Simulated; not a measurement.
NaF: response to strain

Start from NaF in the rock salt structure (space group Fm-3m, No. 225; a = 4.629 Å). Axes: x, y, z lie along the cube axes.

Strains are applied to the cell and any free atomic positions relax; under biaxial strain the out-of-plane vector relaxes too.

Method: Kohn–Sham DFT with the PBEsol functional, run with PAW and 420 eV plane waves, no spin-orbit coupling.

Notes on the quantities. energy relative to the base: free energy F.

```json
[
 {"case": "base", "energy relative to the base": "0 meV/atom", "band gap": "6.20 eV", "ratio −ε⊥/ε∥": "–"},
 {"case": "biaxial strain −2.50 %, plane normal [111], relaxed out of plane", "energy relative to the base": "+4.8 meV/atom", "band gap": "6.32 eV", "ratio −ε⊥/ε∥": "0.71"},
 {"case": "biaxial strain −2.08 %, plane normal [111], relaxed out of plane", "energy relative to the base": "+3.3 meV/atom", "band gap": "6.30 eV", "ratio −ε⊥/ε∥": "0.71"},
 {"case": "biaxial strain −1.67 %, plane normal [111], relaxed out of plane", "energy relative to the base": "+2.1 meV/atom", "band gap": "6.28 eV", "ratio −ε⊥/ε∥": "0.71"},
 {"case": "biaxial strain −0.42 %, plane normal [111], relaxed out of plane", "energy relative to the base": "+0.1 meV/atom", "band gap": "6.22 eV", "ratio −ε⊥/ε∥": "–"},
 {"case": "biaxial strain +0.42 %, plane normal [111], relaxed out of plane", "energy relative to the base": "+0.1 meV/atom", "band gap": "6.16 eV", "ratio −ε⊥/ε∥": "–"},
 {"case": "biaxial strain +0.83 %, plane normal [111], relaxed out of plane", "energy relative to the base": "+0.5 meV/atom", "band gap": "6.12 eV", "ratio −ε⊥/ε∥": "0.72"},
 {"case": "biaxial strain +1.67 %, plane normal [111], relaxed out of plane", "energy relative to the base": "+2.0 meV/atom", "band gap": "6.04 eV", "ratio −ε⊥/ε∥": "0.72"},
 {"case": "biaxial strain +2.08 %, plane normal [111], relaxed out of plane", "energy relative to the base": "+3.0 meV/atom", "band gap": "6.00 eV", "ratio −ε⊥/ε∥": "0.72"},
 {"case": "biaxial strain +2.50 %, plane normal [111], relaxed out of plane", "energy relative to the base": "…", "band gap": "…", "ratio −ε⊥/ε∥": "0.72"}
]
```

**Question.** Complete the table.

**Answer.** 
- biaxial strain +2.50 %, plane normal [111], relaxed out of plane, energy relative to the base: +4.3 meV/atom
- biaxial strain +2.50 %, plane normal [111], relaxed out of plane, band gap: 5.96 eV

Stability against distortions was not tested.
